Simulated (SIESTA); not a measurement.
## Input and output of a self-consistent single point for TiB₂Mo (Amm2, 4 atoms in the cell) (SIESTA)

Level of theory: LDA PW92, numerical atomic orbitals DZP, PseudoDojo LDA standard norm-conserving potentials (rewritten from UPF to PSML) (SIESTA).

Input:

```
# files in the folder: Ti.psml B.psml Mo.psml (PseudoDojo LDA standard)
SystemName  TiB2Mo
SystemLabel TiB2Mo

NumberOfAtoms                4
NumberOfSpecies              3
%block ChemicalSpeciesLabel
  1 22 Ti
  2 5 B
  3 42 Mo
%endblock ChemicalSpeciesLabel
LatticeConstant              3.115440 Ang
%block LatticeVectors
     1.000000000    0.000000000    0.000000000
     0.000000000    0.515384986    1.369521480
     0.000000000   -0.515384986    1.369521480
%endblock LatticeVectors
AtomicCoordinatesFormat      Bohr
%block AtomicCoordinatesAndAtomicSpecies
     0.000000000   -0.000000000    2.375307552  1
     2.943664179    0.000000000    9.010204307  2
     0.000000000    0.000000000    7.094316390  2
     2.943664179   -0.000000000   13.771623593  3
%endblock AtomicCoordinatesAndAtomicSpecies

XC.functional                LDA
XC.authors                   PW92
PAO.BasisSize                DZP
PAO.EnergyShift              0.01 Ry
MeshCutoff                   350 Ry
%block kgrid.MonkhorstPack
   10   0   0  0.0
    0  10   0  0.0
    0   0  10  0.0
%endblock kgrid.MonkhorstPack
OccupationFunction           FD
ElectronicTemperature        100.0 meV

MaxSCFIterations             150
SCF.Mixer.Method             Pulay
SCF.Mixer.Weight             0.1
SCF.Mixer.History            6
SCF.DM.Tolerance             1.0E-04
Diag.ParallelOverK           true
WriteForces                  true
Charge.Mulliken              end
```

Output, abridged:

```
reinit: Reading from file input.fdf

reinit: System Name: TiB2Mo
reinit: System Label: TiB2Mo

coor:   Atomic-coordinates input format  =     Cartesian coordinates
coor:                                            (in Bohr units)

siesta: Atomic coordinates (Bohr) and species
siesta:      0.00000  -0.00000   2.37531  1        1
siesta:      2.94366   0.00000   9.01020  2        2
siesta:      0.00000   0.00000   7.09432  2        3
siesta:      2.94366  -0.00000  13.77162  3        4

siesta: System type = bulk

initatomlists: Number of atoms, orbitals, and projectors:      4    64    52

siesta: ******************** Simulation parameters ****************************
redata: Spin configuration                          = none
redata: Time-Reversal Symmetry                      = T
redata: Number of Atomic Species                    =        3
redata: Mesh Cutoff                                 =   350.0000 Ry
redata: Net charge of the system                    =     0.0000 |e|
redata: Min. number of SCF Iter                     =        0
redata: Max. number of SCF Iter                     =      150
redata: SCF convergence failure will abort job
redata: SCF mix quantity                            = Hamiltonian
redata: Mix DM or H after convergence               =   F
redata: Recompute H after scf cycle                 =   F
redata: Mix DM in first SCF step                    =   T
redata: No kicks to SCF
redata: DM Mixing Weight for Kicks                  =     0.5000
redata: Require Harris convergence for SCF          =   F
redata: Harris energy tolerance for SCF             =     0.000100 eV
redata: Require DM convergence for SCF              =   T
redata: DM tolerance for SCF                        =     0.000100
redata: Require EDM convergence for SCF             =   F
redata: EDM tolerance for SCF                       =     0.001000 eV
redata: Require H convergence for SCF               =   T
   [... lines left out ...]
diag: Parallel distribution                         =     1 x     1
diag: Used triangular part                          = Lower
diag: Absolute tolerance                            =  0.100E-15
diag: Orthogonalization factor                      =  0.100E-05
diag: Memory factor                                 =  1.0000

superc: Internal auxiliary supercell:     5 x     7 x     7  =     245
superc: Number of atoms, orbitals, and projectors:    980  15680  12740

                        Single-point calculation

superc: Internal auxiliary supercell:     5 x     7 x     7  =     245
superc: Number of atoms, orbitals, and projectors:    980  15680  12740

outcell: Unit cell vectors (Ang):
        3.115440    0.000000    0.000000
        0.000000    1.605651    4.266662
        0.000000   -1.605651    4.266662

outcell: Cell vector modules (Ang)   :    3.115440    4.558785    4.558785
outcell: Cell angles (23,13,12) (deg):     41.2451     90.0000     90.0000
outcell: Cell volume (Ang**3)        :     42.6863
new_DM -- step:     1
Initializing Density Matrix...

Attempting to read DM from file... Failed...
DM filled with atomic data:

InitMesh: MESH = 50 x 50 x 50 = 125000
InitMesh: Mesh cutoff (required, used) =   350.000   379.547 Ry

stepf: Fermi-Dirac step function
        iscf     Eharris(eV)        E_KS(eV)     FreeEng(eV)     dDmax    Ef(eV) dHmax(eV)
   scf:    1    -3615.231829    -3674.347563    -3674.381154  1.605992 -4.121311 20.568051
   scf:    2    -3693.980661    -3685.408957    -3685.441132  0.194614 -4.479896 12.100125
   scf:    3    -3693.572848    -3691.557242    -3691.581873  0.145176 -5.218245  5.224918
   scf:    4    -3689.370147    -3691.427110    -3691.459944  0.221521 -5.468131  4.803640
   scf:    5    -3683.429124    -3687.985264    -3688.021233  0.116573 -5.399286  9.513772
   scf:    6    -3693.685698    -3692.302189    -3692.333502  0.180650 -5.792652  1.805624
   scf:    7    -3692.282205    -3692.329769    -3692.360180  0.035304 -5.614035  1.619865
   scf:    8    -3692.401795    -3692.423319    -3692.452372  0.032495 -5.765275  0.333671
   scf:    9    -3692.428406    -3692.427882    -3692.457204  0.003967 -5.739626  0.020688
   scf:   10    -3692.427714    -3692.427850    -3692.457141  0.001137 -5.745429  0.048450
   scf:   11    -3692.427918    -3692.427921    -3692.457234  0.000906 -5.740997  0.002478
   scf:   12    -3692.427925    -3692.427923    -3692.457234  0.000038 -5.741160  0.000725
SCF Convergence by DM+H criterion
max |DM_out - DM_in|         :     0.0000380015
max |H_out - H_in|      (eV) :     0.0007251145
SCF cycle converged after 12 iterations

Using DM_out to compute the final energy and forces

siesta: E_KS(eV) =            -3692.4279

siesta: E_KS - E_eggbox =     -3692.4279

siesta: Atomic forces (eV/Ang):
     1    0.000000    0.000000   -0.077081
     2   -0.000000    0.000000   -0.034747
     3   -0.000000    0.000000    0.021814
     4    0.000000   -0.000000    0.092875
   Tot    0.000000    0.000000    0.002861
   Max    0.092875
   Res    0.036800    sqrt( Sum f_i^2 / 3N )
   Max    0.092875    constrained

Stress tensor Voigt[x,y,z,yz,xz,xy] (kbar):      198.28      209.42      199.80       -0.00       -0.00        0.00
(Free)E + p*V (eV/cell)    -3697.8525
Target enthalpy (eV/cell)    -3692.4572

siesta: Program's energy decomposition (eV):
siesta: Ebs     =      -889.371110
siesta: Eions   =      6114.602493
siesta: Ena     =      1352.278034
siesta: Ekin    =      1348.011113
siesta: Enl     =       245.193111
siesta: Eso     =         0.000000
siesta: Edftu   =         0.000000
siesta: DEna    =        55.449793
siesta: DUscf   =         2.642089
siesta: DUext   =         0.000000
siesta: Ex      =      -521.401390
siesta: Ec      =       -59.998180
siesta: Exc     =      -581.399570
siesta: Eharris =     -3692.427925
siesta: Etot    =     -3692.427923
siesta: FreeEng =     -3692.457234

siesta: Atomic forces (eV/Ang):
siesta:      1    0.000000    0.000000   -0.077081
siesta:      2   -0.000000    0.000000   -0.034747
siesta:      3   -0.000000    0.000000    0.021814
siesta:      4    0.000000   -0.000000    0.092875
siesta: ----------------------------------------
siesta:    Tot    0.000000    0.000000    0.002861

siesta: Stress tensor (static) (eV/Ang**3):
siesta:     0.123759    0.000000    0.000000
siesta:     0.000000    0.130712   -0.000000
siesta:    -0.000000   -0.000000    0.124706

siesta: Cell volume =         42.686326 Ang**3

siesta: Pressure (static):
siesta:                Solid            Molecule  Units
   [... lines left out ...]
siesta:        -202.50257519       -208.55756417  kBar
   [... lines left out ...]
               4px     3dxy    3dyz    3dz2    3dxz    3dx2-y2 3dxy    3dyz
               3dz2    3dxz    3dx2-y2
   1 11.527   1.859  -0.043   0.255   1.919   1.926   1.930   0.407   0.331
              0.353   0.603   0.600   0.499   0.560   0.482  -0.028  -0.033

             -0.054  -0.008  -0.030

Species: B
Atom  Qatom  Qorb
               2s      2s      2py     2pz     2px     2py     2pz     2px
               3Pdxy   3Pdyz   3Pdz2   3Pdxz   3Pdx2-y2
   2  3.193   0.436   0.409   0.434   0.237   0.258   0.335   0.417   0.409
              0.048   0.047   0.051   0.059   0.054
   3  3.227   0.470   0.393   0.419   0.226   0.244   0.340   0.435   0.420
              0.055   0.050   0.052   0.067   0.057

Species: Mo
Atom  Qatom  Qorb
               4s      5s      5s      4py     4pz     4px     5py     5pz
               5px     4dxy    4dyz    4dz2    4dxz    4dx2-y2 4dxy    4dyz
               4dz2    4dxz    4dx2-y2
   4 14.052   1.838   0.088   0.343   1.886   1.908   1.897   0.443   0.415
              0.428   0.866   0.954   0.815   1.065   0.803   0.131   0.074

              0.037   0.021   0.042

mulliken: Qtot =       32.000

Mulliken Atomic Populations:
Atom #   charge [q] valence [e]  Species
     1     0.472769   11.527231  Ti
     2    -0.193361    3.193361  B
     3    -0.226915    3.226915  B
     4    -0.052493   14.052493  Mo
 Total    -0.000000
```

The run converged in 12 iterations.

The starting cell comes from a database of computed structures (which also holds hypothetical and non-ambient phases and stackings), without a prior relaxation at this level. Its lattice was rescaled by a random factor within 2.5 % of one. Spin polarisation is off. Values carry the incompleteness of an atom-centred basis. With a pressure of about -20 GPa the cell is away from its equilibrium volume at this level.

Cost on one core of a shared machine: roughly 3 min.
